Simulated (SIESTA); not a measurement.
Worked example: relaxation of cell and atoms of Hf₂N₂O (P1, 10 atoms in the cell) in SIESTA.

Method of the run: GGA PBEsol, numerical atomic orbitals DZP, PseudoDojo PBEsol standard norm-conserving potentials (rewritten from UPF to PSML) (SIESTA).

```
Hf2N2O
1.0
    4.27312     0.00000     0.00000
    0.00000     3.43708     0.00000
   -1.52890     0.00000     8.54328
Hf N O
4 4 2
Cartesian
 -0.46428   2.60008   7.55751
  3.19849   0.78781   0.84537
  1.10118   2.64947   2.83164
  1.40475   0.81452   5.78784
 -0.40083   0.75223   6.43950
  3.15621   2.50074   2.19514
  1.11618   0.93390   0.77372
  1.76844   2.64773   7.72758
  2.13842   2.56885   4.78743
  0.70254   0.93007   3.77069
```

Reference input (self-consistent single point, DFT, LDA PW92, numerical atomic orbitals DZP, PseudoDojo LDA standard norm-conserving potentials (rewritten from UPF to PSML)): XC.functional = LDA; XC.authors = PW92; potentials = PseudoDojo LDA standard; PAO.BasisSize = DZP; PAO.EnergyShift = 0.01 Ry; MeshCutoff = 300 Ry; kgrid.MonkhorstPack = 4 5 2; OccupationFunction = FD; ElectronicTemperature = 0.05 eV; MaxSCFIterations = 150; SCF.Mixer.Method = Broyden; SCF.Mixer.Weight = 0.1. This run's input differs from it in these lines:

```diff
@@ -1,2 +1,2 @@
-# files in the folder: Hf.psml N.psml O.psml (PseudoDojo LDA standard)
+# files in the folder: Hf.psml N.psml O.psml (PseudoDojo PBEsol standard)
 SystemName  Hf2N2O
@@ -31,4 +31,4 @@
 
-XC.functional                LDA
-XC.authors                   PW92
+XC.functional                GGA
+XC.authors                   PBEsol
 PAO.BasisSize                DZP
@@ -50,2 +50,7 @@
 Diag.ParallelOverK           true
+MD.TypeOfRun                 FIRE
+MD.Steps                     40
+MD.MaxForceTol               0.02 eV/Ang
+MD.VariableCell              true
+MD.MaxStressTol              0.05 GPa
 WriteForces                  true
```

Output, abridged:

```
        iscf     Eharris(eV)        E_KS(eV)     FreeEng(eV)     dDmax    Ef(eV) dHmax(eV)
   scf:    1    -8092.561754    -8144.852584    -8144.852584  1.655292 -4.505081 12.596654
   scf:    2    -8169.586336    -8158.065409    -8158.065409  0.084105 -4.521015  8.132182
   scf:    3    -8172.750537    -8170.349100    -8170.349100  0.212140 -4.365515  3.249459
   scf:    4    -8169.306540    -8169.884451    -8169.884453  0.026470 -4.302495  3.692804
   scf:    5    -8169.058905    -8170.354243    -8170.354243  0.138819 -4.419279  2.372682
   [... 7 lines left out ...]
   scf:   13    -8170.824619    -8170.824615    -8170.824616  0.000236 -4.537101  0.006323
   scf:   14    -8170.824621    -8170.824618    -8170.824619  0.000200 -4.536144  0.004442
   scf:   15    -8170.824621    -8170.824620    -8170.824620  0.000202 -4.535096  0.001649
   scf:   16    -8170.824620    -8170.824620    -8170.824620  0.000043 -4.534903  0.000718
SCF Convergence by DM+H criterion
max |DM_out - DM_in|         :     0.0000427613
max |H_out - H_in|      (eV) :     0.0007175255
SCF cycle converged after 16 iterations

Using DM_out to compute the final energy and forces

siesta: E_KS(eV) =            -8170.8246

siesta: E_KS - E_eggbox =     -8170.8246

siesta: Atomic forces (eV/Ang):
     1   -0.128539   -1.909907    2.524107
   [... lines left out ...]
siesta: Pressure (static):        -12.95940922  kBar
siesta: Pressure (total):        -12.95940922  kBar
No target stress found, assuming hydrostatic MD.TargetPressure.
Target stress (kBar)
outcell: Cell volume (Ang**3)        :    122.2869
        iscf     Eharris(eV)        E_KS(eV)     FreeEng(eV)     dDmax    Ef(eV) dHmax(eV)
siesta: Pressure (static):         -0.36676002  kBar
siesta: Pressure (total):         -0.36676002  kBar
outcell: Cell volume (Ang**3)        :    122.2869
siesta: FreeEng =     -8172.143824
   [... lines left out ...]
siesta:      9    0.016068   -0.009547    0.008564
siesta:     10   -0.008021    0.026204    0.023321
siesta: ----------------------------------------
siesta:    Tot    0.001185   -0.002311   -0.003293

siesta: Stress tensor (static) (eV/Ang**3):
siesta:    -0.000117   -0.000318   -0.000474
siesta:    -0.000318    0.001069    0.000283
siesta:    -0.000474    0.000283   -0.000266

siesta: Constrained stress tensor (static) (eV/Ang**3):
siesta:    -0.000117   -0.000318   -0.000474
siesta:    -0.000318    0.001069    0.000283
siesta:    -0.000474    0.000283   -0.000266

siesta: Cell volume =        122.286913 Ang**3

siesta: Pressure (static):
siesta:                Solid            Molecule  Units
siesta:          -0.00000249         -0.00000298  Ry/Bohr**3
siesta:          -0.00022891         -0.00027332  eV/Ang**3
siesta:          -0.36676002         -0.43790051  kBar
```

The relaxation ended unconverged. 

The starting cell comes from a database of computed structures (which also holds hypothetical and non-ambient phases and stackings), without a prior relaxation at this level. Its atoms were displaced at random from the sites of space group no. 11. Values carry the incompleteness of an atom-centred basis.

Cost on one core of a shared machine: roughly 20 min.
